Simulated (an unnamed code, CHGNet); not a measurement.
# GeSb₄Te₇ (P-3m1, No. 164, 12 atoms in the cell; start mp-29641): properties by level of theory

```tsv
level (code)	equilibrium lattice constant a (Å)	lattice parameter c (Å)	enthalpy of formation (eV/atom)
CHGNet 0.3.0	4.282	26.281	-0.356
PBE-D3(BJ) (unnamed code)	4.258	23.326	-0.123
PBE-D4 (unnamed code)	4.258	23.326	-0.123
r²SCAN (unnamed code)	4.292	24.726	-0.111
```

Caveats: a distance lies near a switch of the dispersion term, which can move the cell (PBE-D3(BJ), PBE-D4); the PBE-D4 cell is the PBE-D3(BJ) one, left unmoved with a small residual stress, so their equal lattice constants don't show that the two levels agree exactly (PBE-D4); c is much longer than at the first-principles levels, as can be expected of a potential trained on PBE data without a dispersion term, which binds the layers too weakly (CHGNet 0.3.0); the energies of CHGNet 0.3.0 can hold anion corrections fitted to measured formation enthalpies (CHGNet 0.3.0); the relaxation could not lower the start's symmetry, so the cell can be a saddle point above a distorted one (CHGNet 0.3.0, PBE-D3(BJ), PBE-D4, r²SCAN). The unnamed code's density-functional and Hartree–Fock values are scalar-relativistic unless marked +SOC, with PAW data made under PBE.

Static lattice: no zero-point or thermal effects.

A start named mp-… is a Materials Project structure, which need not be a measured phase.

The unnamed code is a first-principles code.
